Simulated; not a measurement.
A working input for CsPbBr3 (Pnma, 20 atoms in the cell) (DFT, LDA (PW92), plane waves, PAW files made with PBE):

Input:
```yaml
# CsPbBr3
crystal:
  lattice:
    - [8.425952, 0.000000, 0.000000]
    - [0.000000, 11.839710, 0.000000]
    - [0.000000, 0.000000, 8.074346]
  atoms:
    - { symbol: Cs, position: [0.439840, 0.250000, 0.519450] }
    - { symbol: Cs, position: [0.560160, 0.750000, 0.480550] }
    - { symbol: Cs, position: [0.060160, 0.750000, 0.019450] }
    - { symbol: Cs, position: [0.939840, 0.250000, 0.980550] }
    - { symbol: Pb, position: [0.000000, 0.500000, 0.500000] }
    - { symbol: Pb, position: [0.500000, 0.500000, 0.000000] }
    - { symbol: Pb, position: [0.500000, 0.000000, 0.000000] }
    - { symbol: Pb, position: [0.000000, 0.000000, 0.500000] }
    - { symbol: Br, position: [0.993740, 0.750000, 0.559670] }
    - { symbol: Br, position: [0.006260, 0.250000, 0.440330] }
    - { symbol: Br, position: [0.506260, 0.250000, 0.059670] }
    - { symbol: Br, position: [0.493740, 0.750000, 0.940330] }
    - { symbol: Br, position: [0.201020, 0.031700, 0.802790] }
    - { symbol: Br, position: [0.798980, 0.968300, 0.197210] }
    - { symbol: Br, position: [0.298980, 0.968300, 0.302790] }
    - { symbol: Br, position: [0.701020, 0.031700, 0.697210] }
    - { symbol: Br, position: [0.701020, 0.468300, 0.697210] }
    - { symbol: Br, position: [0.298980, 0.531700, 0.302790] }
    - { symbol: Br, position: [0.798980, 0.531700, 0.197210] }
    - { symbol: Br, position: [0.201020, 0.468300, 0.802790] }
basis:
  ecutwfc: 30.9 Ry
kpoints:
  mp_grid:
    grid: [2, 1, 2]
hamiltonian:
  xc: lda
  pseudopotentials:
    paw: { folder: ./paw }
    kind: paw
scf:
  occupations:
    method: fixed
output:
  forces: true
  eigenvalues: true
  stress: true
```

The run converged in 8 iterations: free energy E − TS (on the zero of these files) -100787.0354 eV; top of the valence band (on the code's own zero) 3.00 eV; gap on the k-point mesh 1.81 eV; pressure -1.40 GPa; largest force (vector length) 0.197 eV/Å. Each of these slips is then made, one at a time:

(1)
```diff
-    - { symbol: Cs, position: [0.439840, 0.250000, 0.519450] }
+    - { symbol: Cs., position: [0.439840, 0.250000, 0.519450] }
```

(2)
```diff
+  max_iter: 40
+  convergence:
+    dr2_threshold: 1.0e-22 eV
```

Question: How does each altered input end?

Answer: 
(1) A mistyped element symbol. The program stopped before any SCF iteration.
```
Error: YAML parse error: error: line 8 column 17: `Cs.` is not an element symbol (H … Og, case-exact)
  --> <input>:8:17
   |
 6 |     - [0.000000, 0.000000, 8.074346]
 7 |   atoms:
 8 |     - { symbol: Cs., position: [0.439840, 0.250000, 0.519450] }
   |                 ^ `Cs.` is not an element symbol (H … Og, case-exact)
 9 |     - { symbol: Cs, [...]
```

(2) A threshold far tighter than needed, beside a limit on iterations. The run converged in 21 iterations, and against the sound input the free energy hardly moves (within 1 meV/atom), the pressure stays at -1.40 GPa, the largest force stays at 0.197 eV/Å and the gap on the mesh stays at 1.812 eV. It cost iterations: the sound input took 8.

The starting cell comes from a database of computed structures (which also holds hypothetical and non-ambient phases and stackings), without a prior relaxation at this level. Its lattice was rescaled by a random factor within 2.5 % of one. Spin-orbit coupling is off. The program's pressure includes its estimate of the finite-basis (Pulay) stress.

Left out of this page: 3 runs of the series stopped by limits of time or memory; 2 runs of the series outside the window shown, repeating another row's setting, or not comparable.
